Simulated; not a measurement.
Pressure series in BaH2

Consider BaH$_{2}$ (space group P-3m1, No. 164).

```xyz
3
Lattice="3.8638 0.0000 0.0000 -1.9319 3.3461 0.0000 0.0000 0.0000 3.2393" Properties=species:S:1:pos:R:3 pbc="T T T"
Ba     0.0000     0.0000     0.0000
H      0.0000     2.2308     1.4269
H      1.9319     1.1154     1.8124
```

Cell and atoms are relaxed at each pressure.

All numbers come from DFT with PBEsol-D3(BJ), PAW potentials and a 420 eV plane-wave cutoff, no SOC.

Task: Only one of these keeps the space group of the base. Which?
A. P = 10 GPa
B. P = 5 GPa
C. P = 7.5 GPa
D. P = −1 GPa

Result: D, P = −1 GPa. Computed: P = 7.5 GPa: P6/mmm (No. 191); P = 10 GPa: P6/mmm (No. 191); P = 5 GPa: P6/mmm (No. 191)

Relaxations keep the symmetry of their start, so a distortion to a lower symmetry is not found, but the symmetry can rise. Under pressure the two H atoms move smoothly towards a common plane halfway between the Ba layers; they reach it between P = 3 GPa and P = 5 GPa, which makes the space group P6/mmm. The base is a generated model structure; BaH2 need not exist in this form.
